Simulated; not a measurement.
**Short convergence ladders for Hf2Hg (I4/mmm, 3 atoms in the cell)**

```yaml
crystal:
  lattice:
    - [-1.66004, 1.66004, 5.78415]
    - [1.66004, -1.66004, 5.78415]
    - [1.66004, 1.66004, -5.78415]
  atoms:
    - { symbol: Hf, position: [0.66573, 0.66573, 0.00000] }
    - { symbol: Hf, position: [0.33427, 0.33427, 0.00000] }
    - { symbol: Hg, position: [0.00000, 0.00000, 0.00000] }
```

Base method: LDA (PW92), default PAW files made with PBE (plane waves).

Base settings: basis.ecutwfc = 420 eV; kpoints.mp_grid.grid = 12 12 12; hamiltonian.xc = lda; hamiltonian.pseudopotentials = {kind: paw} (the program's default PAW files); scf.occupations.method = fermi_dirac; scf.occupations.width = 0.1 eV.

Core times come from one kind of shared machine, to one figure; runs under 30 s give none. They also carry the machine's load: the jump from 355 to 420 eV is far more than the larger basis alone would cost.

**Zone-centre phonons against the cutoff**

In this ladder: phonons.method = dfpt.

The mesh stays at the base's, so the ladder's end is converged at best in this setting alone.

Frequencies are those of the unrelaxed cell, without the LO-TO term of polar crystals.

Only quantities that move along the ladder and can be compared are tabulated.

| basis.ecutwfc | highest zone-centre frequency (cm⁻¹) | lowest optical frequency (cm⁻¹) | core time / last (rough) |
|---|---|---|---|
| 210 eV | 157.0 | 92.9 | 0.2 |
| 250 eV | 148.1 | 91.9 | 0.2 |
| 355 eV | 149.6 | 83.2 | 0.3 |
| 420 eV | 149.6 | 83.2 | 1 |

Coarsest basis.ecutwfc that holds the lowest optical frequency within 2 cm⁻¹ of the last step, with all finer ones: 355 eV; the step before is off by 8.7 cm⁻¹.

Coarsest basis.ecutwfc that holds the highest zone-centre frequency within 2 cm⁻¹ of the last step, with all finer ones: 250 eV; the step before is off by 7.4 cm⁻¹.

**Zone-centre phonons against the mesh**

In this ladder: phonons.method = dfpt.

Frequencies are those of the unrelaxed cell, without the LO-TO term of polar crystals.

Only quantities that move along the ladder and can be compared are tabulated.

```tsv
kpoints.mp_grid.grid	highest zone-centre frequency (cm⁻¹)	core time / last (rough)
4 4 4	150.7	0.2
5 5 5	150.6	0.2
6 6 6	153.9	0.4
7 7 7	147.4	1
```

Coarsest kpoints.mp_grid.grid that holds the highest zone-centre frequency within 5 cm⁻¹: not settled: the last two steps still differ by 6.5 cm⁻¹, over half the tolerance, so the ladder does not show it.

On the base run: the starting cell comes from a database of computed structures (which also holds hypothetical and non-ambient phases and stackings), without a prior relaxation at this level. Its lattice was rescaled by up to half a per cent. In the base run, with a pressure of about -5 GPa the cell is away from its equilibrium volume at this level.

Keys are those of the program.
